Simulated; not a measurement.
We consider CsCdF₃ (Pm-3m, No. 221, 5 atoms in the cell; start mp-8399), described by PBEsol (plane waves, PAW).

Settings: plane-wave cutoff 500 eV, 10×10×10 k mesh, Fermi–Dirac smearing 0.05 eV, scalar-relativistic PAW data made under PBE.

Cell (relaxed at this level):

```
CELL_PARAMETERS angstrom
      4.46146     0.00000     0.00000
      0.00000     4.46146     0.00000
      0.00000     0.00000     4.46146
ATOMIC_POSITIONS crystal
  Cs 0.00000 0.00000 0.00000
  Cd 0.50000 0.50000 0.50000
  F  0.00000 0.50000 0.50000
  F  0.50000 0.00000 0.50000
  F  0.50000 0.50000 0.00000
```

Problem. Estimate the band gap that the calculation returns.

Solution. 
* **band gap**: 3.23 eV (on the SCF k mesh)

Note: the relaxation could not lower the start's symmetry, so the cell can be a saddle point above a distorted one.

Spin–orbit coupling is not included.

Computed values are for the static lattice.

Computing time: roughly 50 core-seconds.

A start named mp-… is a Materials Project structure, which need not be a measured phase.
